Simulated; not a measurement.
Effect of uniaxial strain ε_yy = +5.80 % on Co

The parent structure is Co in the hcp (Mg type) structure (space group P6_3/mmc, No. 194; a = 2.456 Å, c = 3.972 Å; ferromagnetic; relaxed with 0.1 eV smearing). Axes: x lies along a and z along c of the hexagonal cell.

Perturbation: uniaxial strain ε_yy = +5.80 %, all other strain components held at zero; the atoms relax in the strained cell.

Method: plane-wave PAW DFT at the PBEsol level (unnamed code 420 eV), no spin-orbit coupling. Γ-centred 27×27×15 mesh, Fermi–Dirac width 0.1 eV.

| quantity | base | changed | shift |
|---|---|---|---|
| volume per atom | 10.38 Å³ | 10.98 Å³ | +0.60 Å³ |
| space group | P6_3/mmc (No. 194) | Cmcm (No. 63) | – |
| shortest interatomic distance | 2.440 Å | 2.456 Å | +0.016 Å |
| energy relative to the base (free energy F) | 0 meV/atom | +39 meV/atom | +39 meV/atom |
| pressure (mean of the normal stresses, compression positive) | 0.0 GPa | -11.5 GPa | -11.5 GPa |
| band gap | zero | zero | – |
| magnetic state | ferromagnetic | ferromagnetic | – |
| largest site moment | 1.63 μB | 1.68 μB | +0.05 μB |
| largest internal atomic displacement | – | 0.025 Å | – |
| stress (xx, yy, zz, yz, xz, xy; compression positive) | – | (-8.7, -18.9, -6.8, 0.0, 0.0, 0.0) GPa | – |

Final structure:

```
Co
1.0
    2.45626     0.00000     0.00000
   -1.22813     2.25056     0.00000
    0.00000     0.00000     3.97213
Co
2
Direct
  0.66113   0.32226   0.25000
  0.33887   0.67774   0.75000
```

Cost of the whole job for the changed cell (relaxation, final SCF and bands): roughly 9 core-minutes.

The magnetic state is the one reached from the starting moments; the real material's order can differ, and small cells can't hold many antiferromagnetic ones. Stability against distortions was not tested. The base started in P-3m1 and relaxed to P6_3/mmc at this level.
